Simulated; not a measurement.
Consider a 16-atom supercell of BaO in the rock salt structure (space group Fm-3m, No. 225; a = 5.544 Å) at its relaxed geometry.

Calculations: r2SCAN, no spin-orbit coupling.

One neutral defect a cell, atoms relaxed at fixed cell.

One change was made to it. Results:

| quantity | base | after |
|---|---|---|
| largest displacement of a host atom from its site in the perfect cell | – | 0.21 Å |
| pressure | 0.0 GPa | 4.6 GPa |

**Question.** What was done to the base?
A. O vacancy
B. Ba on a O site (antisite)
C. Be on a Ba site, symmetric start

**Answer.** B, Ba on a O site (antisite). For comparison, the largest displacement of a host atom from its site in the perfect cell in the other runs: Be on a Ba site, symmetric start gives 0.09 Å; O vacancy gives 0.07 Å.

Other magnetic orders, which the real material may have, were not ruled out. The cell is small, so the values are those of an ordered compound at a high defect concentration; dilute-limit values will differ. A case with no gap was solved on a k-mesh chosen for an insulator, which is coarse for it. Defects with a symmetric start kept the site's symmetry and may sit on a saddle; the others started slightly shaken. Seeded moments were not kept for Ba on a O site (antisite) and Be on a Ba site.
